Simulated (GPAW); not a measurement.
Worked example: self-consistent single point of NaYS₂ (R-3m, 4 atoms in the cell) in GPAW.

Method: LDA (Perdew-Wang 92), GPAW PAW datasets LDA (gpaw-data 1.0.1) (plane waves; GPAW).

The change in words: lattice scaled by 0.98. Reference geometry:
```xyz
4
Lattice="1.9878 1.1476 6.6009 -1.9878 1.1476 6.6009 0.0000 -2.2953 6.6009" Properties=species:S:1:pos:R:3 pbc="T T T"
Na     0.0000     0.0000     0.0000
Y      0.0000     0.0000     9.9013
S      0.0000     0.0000     4.8104
S      0.0000     0.0000    14.9921
```

Reference input (self-consistent single point, DFT LDA (Perdew-Wang 92), plane waves, GPAW PAW datasets LDA (gpaw-data 1.0.1)): mode = pw; ecut = 800 eV; xc = LDA; kpts = 7 7 7; mesh shift (steps) = 0 0 0; occupations.name = fermi-dirac; occupations.width = 0 eV; nbands = -4; convergence.density = 1e-05 e/electron; convergence.bands = -2; symmetry.symmorphic = false; symmetry.tolerance = 0.0005. This run's input differs from it in these lines:

```diff
@@ -5,9 +5,9 @@
 atoms = Atoms(['Na', 'Y', 'S', 'S'],
-              cell=[[1.987760, 1.147634, 6.600860],
-                    [-1.987760, 1.147634, 6.600860],
-                    [0.000000, -2.295268, 6.600860]],
+              cell=[[1.948005, 1.124681, 6.468843],
+                    [-1.948005, 1.124681, 6.468843],
+                    [0.000000, -2.249363, 6.468843]],
               positions=[[0.000000, 0.000000, 0.000000],
-                         [0.000000, 0.000000, 9.901290],
-                         [0.000000, 0.000000, 4.810443],
-                         [0.000000, 0.000000, 14.992137]],
+                         [0.000000, -0.000000, 9.703264],
+                         [0.000000, -0.000000, 4.714234],
+                         [-0.000000, -0.000001, 14.692295]],
               pbc=True)
```

Log, with long lists cut:

```
     iter     time        total  log10-change:
                         energy   eigst   dens
iter:   1 --:--:--   -24.443138   +0.39
iter:   2 --:--:--   -24.312493   -0.58  -1.13
iter:   3 --:--:--   -23.804876   -0.98  -1.17
iter:   4 --:--:--   -23.790095   -1.59  -1.46
iter:   5 --:--:--   -23.924981   -1.20  -1.54
iter:   6 --:--:--   -23.803751   -1.51  -1.62
iter:   7 --:--:--   -23.803165   -1.34  -2.05
iter:   8 --:--:--   -23.783477   -2.92  -2.08
iter:   9 --:--:--   -23.783079   -3.24  -2.81
iter:  10 --:--:--   -23.783370c  -3.84  -3.08
iter:  11 --:--:--   -23.783027c  -3.79  -2.93
iter:  12 --:--:--   -23.783016c  -3.59  -3.23
iter:  13 --:--:--   -23.782984c  -4.51  -3.54
iter:  14 --:--:--   -23.783007c  -4.64  -3.74
   [... 2 lines left out ...]
iter:  17 --:--:--   -23.782980c  -5.58  -4.63
iter:  18 --:--:--   -23.782980c  -5.78  -4.76
iter:  19 --:--:--   -23.782980c  -5.91  -4.73
iter:  20 --:--:--   -23.782980c  -6.22  -4.79
iter:  21 --:--:--   -23.782980c  -6.60  -5.62c
iter:  22 --:--:--   -23.782980c  -6.60  -5.63c
iter:  23 --:--:--   -23.782980c  -6.39  -5.61c
iter:  24 --:--:--   -23.782980c  -7.22  -5.93c
iter:  25 --:--:--   -23.782980c  -7.17  -5.95c
iter:  26 --:--:--   -23.782980c  -7.26  -5.94c
iter:  27 --:--:--   -23.782980c  -7.64c -6.22c
Converged after 27 iterations.

Dipole moment: (0.000000, 0.000004, -0.000004) |e|*Ang

Energy contributions relative to reference atoms: (reference = -118035.762854)

Kinetic:        +24.469462
Potential:      -24.672466
External:        +0.000000
XC:             -23.492820
Entropy (-ST):   +0.000000
Local:           -0.087156
SIC:             +0.000000
--------------------------
Free energy:    -23.782980
Extrapolated:   -23.782980

Showing only first 2 kpts
 Kpt  Band  Eigenvalues  Occupancy
  0    13      3.95092    2.00000
  0    14      3.95092    2.00000
  0    15      7.32536    0.00000
  0    16      7.32537    0.00000

  1    13      3.17998    2.00000
  1    14      3.63010    2.00000
  1    15      7.53239    0.00000
  1    16      7.59750    0.00000

Fermi level: 4.99524

Gap: 2.089 eV
Transition (v -> c):
   [... lines left out ...]
Direct gap: 2.941 eV
   [... lines left out ...]
Energy (eV): -23.78298

Forces in eV/Ang:
  0 Na   -0.00000   -0.00000   -0.00000
  1 Y    -0.00000    0.00000    0.00000
  2 S     0.00000   -0.00000    0.09859
  3 S     0.00000    0.00000   -0.09859

Stress tensor:
    -0.000960     0.000000    -0.000000
     0.000000    -0.000960    -0.000000
     0.000000    -0.000000    -0.001442
Stress (GPa, Voigt): [-0.1538 -0.1538 -0.231  -0.     -0.      0.    ]
```

The run converged in 27 iterations. GPAW prints stress with tension positive. Against the reference run the free energy falls by 15.1 meV/atom, the pressure goes from -3.67 to 0.18 GPa, the largest force goes from 0.268 to 0.099 eV/Å and the gap on the mesh goes from 2.171 to 2.089 eV.

The starting cell comes from a database of computed structures (which also holds hypothetical and non-ambient phases and stackings), without a prior relaxation at this level. For this run, on top of that: lattice scaled by 0.98.

Cost on one core of a shared machine: roughly 6 min.
